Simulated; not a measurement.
The parent structure is PbF$_{2}$ in the fluorite structure (space group Fm-3m, No. 225; a = 5.8987 Å). Axes: x, y, z lie along the cube axes.

Computed with PBEsol, no spin-orbit coupling.

Base values:

The band gap comes out as 4.31 eV and the volume per atom is 17.10 Å³.

Now apply this change: biaxial strain −2.00 %, plane normal [001], relaxed out of plane (Cartesian); in-plane vectors clamped, the third vector and the atoms free.

Question: Predict the new in-plane stress.

Answer: The mean in-plane stress (compression positive) is +2.2 GPa.

Question: What does the calculation give for the band gap after the change?

Answer: The band gap falls by 0.122 eV, from 4.31 eV to 4.18 eV.

Question: Estimate the effect on the volume per atom.

Answer: The volume per atom decreases by 0.328 Å³ (17.10 Å³ → 16.78 Å³).

With Pb present, leaving out spin-orbit coupling can change the band edges. No phonon test of stability was made.
